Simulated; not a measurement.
Adsorption energy and surface dipole of H on the 1x1 (110) surface of bcc Mo, one in a 3x3 cell, started at the site 'bridge Mo-Mo (span 2.7 Å)', worked from the runs' numbers; total energies count from the potentials' own zero.

All values below come from PBE (plane waves to 420 eV, PAW).

Slab: 37 atoms, 6.5 Å thick at the start under the adsorbate (thin: gaps and levels are the slab's own); k 4x4x1, smearing 0.1 eV, dipole-corrected; 18 atoms held, the rest relaxed; held to the start's symmetry, so lower structures may exist; no spin, no spin-orbit, no U, no dispersion correction. At the end it is bonded to 2 Mo. In PBE this state lies 0.10 eV over the lowest of the starts that converged ('hollow Mo-Mo-Mo').

| quantity | value |
|---|---|
| slab with the adsorbate | -178410.964 eV |
| clean slab, same cell and mesh | -178394.461 eV |
| reference, ½ H2(g) | -15.872 eV |
| area of the cell | 63.58 Å² |
| change of the step from the bottom to the top vacuum level | 0.045 eV |

Task: What is the adsorption energy against this reference?

Result: E(slab + adsorbate) − E(slab) − E(reference) = -0.63 eV, so in this state the adsorbate is more stable than in the reference, at a coverage of 1.57 a nm².
